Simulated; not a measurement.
A structure of WTe2 on HfS2 (HfS2 octahedral (1T); WTe2 trigonal-prismatic (1H), a metastable form; the planes next to the gap being S below and Te above; layers strained to one cell) off equilibrium:

```
CELL_PARAMETERS angstrom
      3.61773     0.00000     0.00000
     -1.80887     3.13305     0.00000
      0.00000     0.00000    27.62000
ATOMIC_POSITIONS crystal
  S  0.66667 0.33333 0.32585
  Hf 0.00000 0.00000 0.37835
  S  0.33333 0.66667 0.43085
  Te 0.00000 0.00000 0.54308
  W  0.33333 0.66667 0.60862
  Te 0.00000 0.00000 0.67415
```

These are PBE (plane waves to 420 eV, PAW) values and carry that method's errors. No spin–orbit coupling. Its k-point mesh 9×9×1, Fermi–Dirac width 0.01 eV. A dipole correction is on.

Question: What forces act on the atoms (eV/Å, in the order given)?

Answer: 
```json
[
 {"atom": "S1", "Fx": "0.000", "Fy": "0.000", "Fz": "-0.131"},
 {"atom": "Hf2", "Fx": "0.000", "Fy": "0.000", "Fz": "-0.140"},
 {"atom": "S3", "Fx": "0.000", "Fy": "0.000", "Fz": "0.059"},
 {"atom": "Te4", "Fx": "0.000", "Fy": "0.000", "Fz": "0.412"},
 {"atom": "W5", "Fx": "0.000", "Fy": "0.000", "Fz": "0.049"},
 {"atom": "Te6", "Fx": "0.000", "Fy": "0.000", "Fz": "-0.248"}
]
```
